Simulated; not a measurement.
1T (CdI2-type) MgBr2 was calculated with rVV10 (PAW).

**Question.** Give the computed interlayer binding energy and layer repeat distance.

**Answer.** 
* **interlayer binding energy**: 14.9 meV/Å²
* **layer repeat distance**: 6.223 Å

The computed numbers hold no vibrational or temperature effects.

It cost about 2.0 core-minutes (a rough figure) of CPU time.
